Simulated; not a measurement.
Step 2 of the relaxation of W interstitial in tetragonal ZrO2, charge +2: positions (Å) and forces (eV/Å). Level of theory: PBE, PAW (plane waves to 420 eV). 2×2×2 shifted k-points, no spin polarisation. The relaxation began from the geometry relaxed at the charge before, with small random moves. Other starts of this defect can end lower.

```
97
Lattice="7.2421 7.2421 0.0000 -7.2421 7.2421 0.0000 0.0000 0.0000 10.5658" Properties=species:S:1:pos:R:3:forces:R:3 pbc="T T T"
Zr     0.0069    -0.0013    -0.0450   -0.0377    0.1680    0.7363
Zr    -1.9709     2.0052     2.5448    1.0727   -0.6724    0.1797
Zr     1.9512     1.9879     2.5277   -0.9201   -0.6039    0.3705
Zr     0.0016     3.6736    -0.0008   -0.0196   -0.4078    0.1119
O     -0.0183     1.8501     1.0866    0.0779    0.2409   -1.0238
O     -0.0034     1.9706     3.5301   -0.0489    0.1689    0.8553
O     -1.8510     3.7592     1.5281   -0.1079    0.0448    0.0285
O     -1.8404     3.6929     4.2050   -0.0573   -0.2799   -0.0328
O      1.8407     3.7596     1.5264    0.0485   -0.1571   -0.0417
O      1.8410     3.6927     4.2001   -0.0656   -0.2137    0.0102
O     -0.0018     5.4970     0.9995   -0.0083    0.0571    0.2480
O     -0.0089     5.4622     3.6605    0.0123    0.0867   -0.0877
Zr    -0.0081    -0.0231     5.7959    0.0816    0.1658   -1.2844
Zr    -1.8250     1.8943     7.9822    0.1129   -0.3456   -0.0603
Zr     1.8206     1.8871     7.9742   -0.0640   -0.2572   -0.0589
Zr     0.0003     3.6330     5.2202    0.0497   -0.1869   -0.0169
O      0.0027     1.9230     6.3815    0.0064    0.3474    0.1242
O      0.0023     1.7403     8.9610   -0.0250    0.0528    0.1846
O     -1.8596     3.6439     6.8551   -0.0836    0.0294    0.0426
O     -1.7912     3.5804     9.5136   -0.1331   -0.0790   -0.1600
O      1.8685     3.6408     6.8554    0.0592    0.0464    0.0283
O      1.7889     3.5786     9.5062    0.1648   -0.0618   -0.0894
O      0.0052     5.4057     6.2749   -0.0129    0.1133    0.1186
O      0.0000     5.3847     8.9295   -0.0021    0.0659   -0.1913
Zr    -3.6299     3.6287    -0.0593    0.1331    0.0000   -0.0472
Zr    -5.2769     5.2328     2.5604   -0.9452    0.9089    0.1811
Zr    -1.8185     5.4959     2.6728    0.1430   -0.0715   -0.0946
Zr    -3.5313     7.2492    -0.0743   -0.4795   -0.0967    0.2711
O     -3.7398     5.4502     0.9860   -0.0771   -0.1732    0.1550
O     -3.6143     5.4854     3.6963   -0.0431   -0.1370   -0.1058
O     -5.5724     7.2309     1.8024    0.3470    0.1439   -0.2510
O     -5.6124     7.2151     4.3689    0.8731   -0.0144    0.5141
O     -1.9254     7.2376     1.5703    0.1588    0.0809   -0.0459
O     -1.8306     7.2324     4.2532    0.1701    0.0520   -0.2083
O     -3.7321     9.0414     0.9763   -0.1405    0.0656    0.2350
O     -3.6309     8.9769     3.6904   -0.0245    0.1048   -0.1337
Zr    -3.6140     3.6056     5.3221    0.0486    0.1151    0.2392
Zr    -5.4052     5.3449     7.9734   -0.2416    0.3286   -0.1416
Zr    -1.8064     5.4409     7.8730    0.2086    0.0515   -0.0426
Zr    -3.6875     7.2369     5.2559   -0.4246   -0.0361   -0.1250
O     -3.6528     5.4482     6.2936   -0.0331   -0.0745    0.1850
O     -3.5789     5.4063     8.9522    0.1142   -0.0131    0.0181
O     -5.4621     7.2407     7.0681    0.1455   -0.0616   -0.0163
O     -5.3841     7.2483     9.6687    0.2435    0.0602   -0.2462
O     -1.8005     7.2437     6.8538    0.1218   -0.0574   -0.0297
O     -1.7749     7.2432     9.4499   -0.0009    0.0158    0.0730
O     -3.6558     9.0165     6.3036   -0.0067    0.1565    0.0688
O     -3.5790     9.0839     8.9449    0.1135    0.0263    0.0568
Zr     3.6277     3.6224    -0.0582   -0.1262    0.0277   -0.0587
Zr     1.7977     5.4889     2.6714    0.0504   -0.0034    0.0100
Zr     5.2630     5.2307     2.5560    0.8577    0.7374    0.3710
Zr     3.5312     7.2433    -0.0601    0.4837   -0.0327    0.2437
O      3.7255     5.4410     0.9940    0.1195   -0.1051    0.0594
O      3.6137     5.4920     3.6904   -0.1488   -0.1231   -0.0787
O      1.9165     7.2358     1.5733   -0.1498    0.1736   -0.0201
O      1.8258     7.2261     4.2538   -0.3008    0.0773   -0.1641
O      5.5476     7.2367     1.8305   -0.4301    0.0381   -0.4184
O      5.6017     7.2082     4.4040   -0.7678    0.0520    0.2951
O      3.7351     9.0450     0.9825    0.0178    0.0782    0.2396
O      3.6167     8.9702     3.6972    0.0549    0.1662   -0.0883
Zr     3.6137     3.6083     5.3223    0.0364    0.1566    0.1345
Zr     1.8098     5.4387     7.8745   -0.1876   -0.0443   -0.0280
Zr     5.4130     5.3562     7.9941    0.2383    0.2585   -0.3088
Zr     3.6674     7.2438     5.2631    0.4421   -0.2629   -0.1387
O      3.6599     5.4494     6.2971   -0.0578    0.0013    0.1788
O      3.5811     5.4111     8.9569   -0.1078   -0.0279    0.0587
O      1.8001     7.2404     6.8582   -0.0755    0.0243   -0.0602
O      1.7738     7.2390     9.4600    0.0180    0.0500    0.0251
O      5.4686     7.2415     7.0798   -0.1181    0.0008    0.0462
O      5.3814     7.2563     9.6721   -0.1146   -0.0755   -0.1456
O      3.6642     9.0211     6.3152   -0.0003    0.1285    0.0524
O      3.5807     9.0819     8.9552   -0.2133    0.0572    0.0065
Zr    -0.0037     7.2527    -0.0615    0.0302   -0.0611   -0.0272
Zr    -1.8213     8.9811     2.6791    0.1182    0.0302   -0.0377
Zr     1.8121     8.9908     2.6724   -0.1862   -0.2290    0.0010
Zr     0.0019    10.8336     0.0230   -0.0042    0.1720   -0.1230
O     -0.0085     8.9961     1.0109    0.0301   -0.0183    0.2027
O     -0.0054     9.0121     3.6631    0.0574   -0.0412   -0.1360
O     -1.8639    10.7151     1.5395    0.0476    0.1165   -0.1540
O     -1.8545    10.7913     4.2020    0.0473    0.0353    0.0446
O      1.8481    10.7143     1.5332    0.0217    0.1643   -0.0534
O      1.8540    10.7685     4.2135   -0.0245    0.1830   -0.1408
O      0.0144    12.6542     1.0686   -0.1344   -0.4684   -0.6796
O      0.0024    12.4645     3.5324   -0.0296   -0.2815    0.7266
Zr    -0.0048     7.2300     5.2796    0.0057    0.0189    0.0276
Zr    -1.8057     9.0524     7.8667    0.1803   -0.0593   -0.0275
Zr     1.8053     9.0415     7.8735   -0.1619   -0.0054    0.0367
Zr     0.0060    10.8299     5.2044   -0.1768    0.2884    0.1567
O     -0.0022     9.0630     6.2665    0.0123   -0.0404    0.1831
O      0.0014     9.1085     8.9345    0.0030   -0.1186   -0.2034
O     -1.8683    10.8505     6.8564   -0.0851   -0.2200    0.0985
O     -1.7820    10.9171     9.5143   -0.0865    0.1118   -0.0592
O      1.8680    10.8379     6.8529    0.0945   -0.1582    0.0515
O      1.7796    10.9257     9.5087    0.1648    0.0093   -0.0391
O     -0.0001    12.5403     6.3907    0.0524   -0.4619    0.0532
O      0.0140    12.7714     8.9507   -0.1966   -0.0613    0.2764
W     -0.0130    -0.0255     3.0738    0.1962    0.0448   -0.8888
```

The cell's energy here lies 1.17 eV above the relaxed end, reached after 7 steps.
